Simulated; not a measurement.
Start of a relaxation of (GaN)4/(ZnO)4 wurtzite (10-10) superlattice on GaN -2.0%:

```yaml
crystal:
  lattice:
    - [3.15377, 0.00000, 0.00000]
    - [0.00000, 5.13885, 0.00000]
    - [0.00000, 0.00000, 22.98811]
  atoms:
    - { symbol: Ga, position: [0.00000, 0.00000, 0.00000] }
    - { symbol: N, position: [0.00000, 0.37600, 0.00000] }
    - { symbol: Ga, position: [0.50000, 0.50000, 0.04098] }
    - { symbol: N, position: [0.50000, 0.87600, 0.04098] }
    - { symbol: Ga, position: [0.50000, 0.00000, 0.12293] }
    - { symbol: N, position: [0.50000, 0.37600, 0.12293] }
    - { symbol: Ga, position: [0.00000, 0.50000, 0.16391] }
    - { symbol: N, position: [0.00000, 0.87600, 0.16391] }
    - { symbol: Ga, position: [0.00000, 0.00000, 0.24586] }
    - { symbol: N, position: [0.00000, 0.37600, 0.24586] }
    - { symbol: Ga, position: [0.50000, 0.50000, 0.28684] }
    - { symbol: N, position: [0.50000, 0.87600, 0.28684] }
    - { symbol: Ga, position: [0.50000, 0.00000, 0.36880] }
    - { symbol: N, position: [0.50000, 0.37600, 0.36880] }
    - { symbol: Ga, position: [0.00000, 0.50000, 0.40977] }
    - { symbol: N, position: [0.00000, 0.87600, 0.40977] }
    - { symbol: Zn, position: [0.00000, 0.00000, 0.49311] }
    - { symbol: O, position: [0.00000, 0.37600, 0.49311] }
    - { symbol: Zn, position: [0.50000, 0.50000, 0.53546] }
    - { symbol: O, position: [0.50000, 0.87600, 0.53546] }
    - { symbol: Zn, position: [0.50000, 0.00000, 0.62017] }
    - { symbol: O, position: [0.50000, 0.37600, 0.62017] }
    - { symbol: Zn, position: [0.00000, 0.50000, 0.66253] }
    - { symbol: O, position: [0.00000, 0.87600, 0.66253] }
    - { symbol: Zn, position: [0.00000, 0.00000, 0.74724] }
    - { symbol: O, position: [0.00000, 0.37600, 0.74724] }
    - { symbol: Zn, position: [0.50000, 0.50000, 0.78960] }
    - { symbol: O, position: [0.50000, 0.87600, 0.78960] }
    - { symbol: Zn, position: [0.50000, 0.00000, 0.87431] }
    - { symbol: O, position: [0.50000, 0.37600, 0.87431] }
    - { symbol: Zn, position: [0.00000, 0.50000, 0.91667] }
    - { symbol: O, position: [0.00000, 0.87600, 0.91667] }
```

Level of theory: PBE (plane waves to 420 eV, PAW). No spin–orbit coupling. Its k-point mesh 8×5×1, Fermi–Dirac width 0.01 eV.

Held fixed: cell quantities a, b, angles; free forces relaxed under 0.02 eV/Å.

Task: What does it relax into, and how much energy is released?

Result: The energy falls by 0.459 eV, and the end has space group Pmc2_1, which the start had and the run cannot lower.

```yaml
crystal:
  lattice:
    - [3.15377, 0.00000, 0.00000]
    - [0.00000, 5.13885, 0.00000]
    - [0.00000, 0.00000, 23.06369]
  atoms:
    - { symbol: Ga, position: [0.00000, 0.99708, 0.00216] }
    - { symbol: N, position: [0.00000, 0.37006, 0.00153] }
    - { symbol: Ga, position: [0.50000, 0.48934, 0.04200] }
    - { symbol: N, position: [0.50000, 0.86886, 0.04179] }
    - { symbol: Ga, position: [0.50000, 0.99071, 0.12298] }
    - { symbol: N, position: [0.50000, 0.36975, 0.12309] }
    - { symbol: Ga, position: [0.00000, 0.48983, 0.16456] }
    - { symbol: N, position: [0.00000, 0.86944, 0.16445] }
    - { symbol: Ga, position: [0.00000, 0.98983, 0.24522] }
    - { symbol: N, position: [0.00000, 0.36944, 0.24532] }
    - { symbol: Ga, position: [0.50000, 0.49071, 0.28679] }
    - { symbol: N, position: [0.50000, 0.86975, 0.28669] }
    - { symbol: Ga, position: [0.50000, 0.98934, 0.36777] }
    - { symbol: N, position: [0.50000, 0.36886, 0.36798] }
    - { symbol: Ga, position: [0.00000, 0.49708, 0.40761] }
    - { symbol: N, position: [0.00000, 0.87006, 0.40824] }
    - { symbol: Zn, position: [0.00000, 0.99109, 0.48928] }
    - { symbol: O, position: [0.00000, 0.38792, 0.48829] }
    - { symbol: Zn, position: [0.50000, 0.50412, 0.53533] }
    - { symbol: O, position: [0.50000, 0.89061, 0.53754] }
    - { symbol: Zn, position: [0.50000, 0.00320, 0.61907] }
    - { symbol: O, position: [0.50000, 0.39088, 0.61698] }
    - { symbol: Zn, position: [0.00000, 0.50413, 0.66292] }
    - { symbol: O, position: [0.00000, 0.89100, 0.66492] }
    - { symbol: Zn, position: [0.00000, 0.00413, 0.74685] }
    - { symbol: O, position: [0.00000, 0.39100, 0.74485] }
    - { symbol: Zn, position: [0.50000, 0.50320, 0.79071] }
    - { symbol: O, position: [0.50000, 0.89088, 0.79279] }
    - { symbol: Zn, position: [0.50000, 0.00412, 0.87444] }
    - { symbol: O, position: [0.50000, 0.39061, 0.87223] }
    - { symbol: Zn, position: [0.00000, 0.49109, 0.92049] }
    - { symbol: O, position: [0.00000, 0.88792, 0.92148] }
```
